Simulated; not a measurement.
# Computed paths: interstitial Cu in wurtzite GaN, charge state +1

Consider interstitial Cu in wurtzite GaN, charge state +1. These are PBE, PAW (plane waves to 420 eV) values and carry that method's errors.

Cell of 72 host sites held at the relaxed PBE lattice; one k-point at (0.125, 0.250, 0.250); Fermi-Dirac width 0.01 eV, spin-restricted; finite-size errors left in. No zero-point or tunnelling terms. The charge state is imposed; whether it is stable for some Fermi level was not computed. Sites that were not tried may lie lower.

Barriers: single points on a 2×2×2 k-point mesh shifted by half a step along c at the bands' geometries.

| Route | Start site over the lowest site run (eV) | Hop (Å) | Forward barrier (eV) | Backward barrier (eV) | Neighbours at the start | Neighbours at the saddle | Saddle order | Forward, on the band's own sampling (eV) |
|---|---|---|---|---|---|---|---|---|
| several atoms move together, Cu the farthest | 0.00 | 1.76 | 0.58 | 0.06 | 3 Ga at 2.38, 3 Ga at 2.42; 3 N at 2.01 Å | Ga at 2.19, Ga at 2.32, Ga at 2.38; N at 1.86, N at 2.01, N at 2.30 Å | not checked | 0.60 |
| Cu moves alone to another site | 0.00 | 2.63 | 1.15 | 1.15 | 3 Ga at 2.38, 3 Ga at 2.42; 3 N at 2.01 Å | 3 Ga at 2.15; 2 N at 2.07, N at 2.08, N at 2.60, N at 2.61, N at 2.62 Å | not checked, on a symmetry element | 1.15 |

Paths come from nudged elastic bands with a climbing image. Of the routes that converged and passed our checks, the lowest saddle point lies 0.58 eV above the lowest of the sites run (several atoms move together, Cu the farthest); other sites, such as split forms, and other routes may lie lower. A band can be held on a symmetry element, so unchecked saddle points there may be too high. A further band (several atoms move together, Cu the farthest (a rearrangement that moves the defect's centre by under 1 Å), 1.53 Å) gave 0.062 eV forward on its own sampling, 0.60 eV above the lowest site run, but the program raised a doubt about an end point of the band, so it is not taken as a result.

The whole set of runs took very roughly 4 core-hours.
